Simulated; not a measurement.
Consider the following.

End structure of F on the 1x1 (111) surface of ceria (cut with top plane O), one in a 2x2 cell, started at the site 'top Ce':

```
CELL_PARAMETERS angstrom
      7.72796     0.00000     0.00000
     -3.86398     6.69261     0.00000
      0.00000     0.00000    27.00000
ATOMIC_POSITIONS crystal
  O  0.00000 0.00000 0.35567
  O  0.00000 0.50000 0.35567
  O  0.50000 0.00000 0.35567
  O  0.50000 0.50000 0.35567
  Ce 0.16667 0.33333 0.38406
  Ce 0.16667 0.83333 0.38406
  Ce 0.66667 0.33333 0.38406
  Ce 0.66667 0.83333 0.38406
  O  0.33333 0.16667 0.41342
  O  0.33333 0.66667 0.41342
  O  0.83333 0.16667 0.41342
  O  0.83333 0.66667 0.41342
  O  0.16667 0.33333 0.47031
  O  0.16667 0.83333 0.47031
  O  0.66667 0.33333 0.47031
  O  0.66667 0.83333 0.47031
  Ce 0.33143 0.16572 0.50063
  Ce 0.33333 0.66667 0.49959
  Ce 0.83429 0.16572 0.50063
  Ce 0.83429 0.66857 0.50063
  O  0.00000 0.00000 0.52827
  O  0.99645 0.49823 0.52962
  O  0.50177 0.00355 0.52962
  O  0.50177 0.49823 0.52962
  O  0.32932 0.16466 0.58804
  O  0.33333 0.66667 0.58281
  O  0.83534 0.16466 0.58804
  O  0.83534 0.67068 0.58804
  Ce 0.00000 0.00000 0.62365
  Ce 0.99998 0.49999 0.61586
  Ce 0.50001 0.00002 0.61586
  Ce 0.50001 0.49999 0.61586
  O  0.17765 0.35529 0.64254
  O  0.17765 0.82235 0.64254
  O  0.66667 0.33333 0.64337
  O  0.64471 0.82235 0.64254
  F  0.00000 0.00000 0.70019
```

Model: 37-atom slab, 7.8 Å thick at the start under the adsorbate (thin: gaps and levels are the slab's own), 3x3x1 mesh, Fermi-Dirac 0.01 eV, dipole correction, single point; on the structure that PBE left under its start's symmetry; spin-polarised, ending with about 1.0 μB a cell, mostly on one surface O and hardly any on F (a hole in the oxide that breaks the threefold symmetry of the structure; the atoms were not relaxed around it, and forces above 2 eV/Å remain); orders that need a larger cell were not tried, no spin-orbit, no U, no dispersion correction. The program's check for a lower electronic state was not made.

A negative adsorption energy means that the adsorbate is more stable on the surface than in its reference.

### Question
Predict the gap of the slab on its k-mesh from HSE06, at the PBE geometry and the start's symmetry run with an electronic-structure code.

### Answer
0.48 eV

### Question
What is the computed adsorption energy against ½ F2(g) at the same level (HSE06, at the PBE geometry and the start's symmetry)?

### Answer
-494 meV

### Question
What change of the step from the bottom to the top vacuum level, against the clean slab does HSE06, at the PBE geometry and the start's symmetry give?

### Answer
0.75 eV

### Question
Estimate the highest filled level below the top vacuum level that HSE06, at the PBE geometry and the start's symmetry returns for this input.

### Answer
8.06 eV
